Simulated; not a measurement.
# WC under a change: C → Ru

Base system: WC (space group P-6m2, No. 187; a = 2.912 Å, c = 2.836 Å).

It is then changed as follows: Ru takes the place of C on all its sites, then cell and atoms are relaxed.

Level of theory: Kohn–Sham DFT with the r2SCAN functional, run with PAW and 500 eV plane waves, no SOC. Settings: 14×14×16 k-points, 0.05 eV Fermi–Dirac smearing, for the changed cell.

```json
{
  "volume_per_atom": "17.33 Å³ (base 10.42 Å³)",
  "density": "13.65 g/cm³ (base 15.61 g/cm³)",
  "c/a ratio": "0.750 (base 0.974)",
  "space_group": "P-6m2 (No. 187) (base P-6m2 (No. 187))",
  "band_gap": "zero (base zero)"
}
```

Stability against distortions was not tested. For RuW in this form, whether it has been made was not checked. The final runs are not spin-polarised. RuW changed shape or symmetry markedly on relaxing and may have left the parent's structure type.
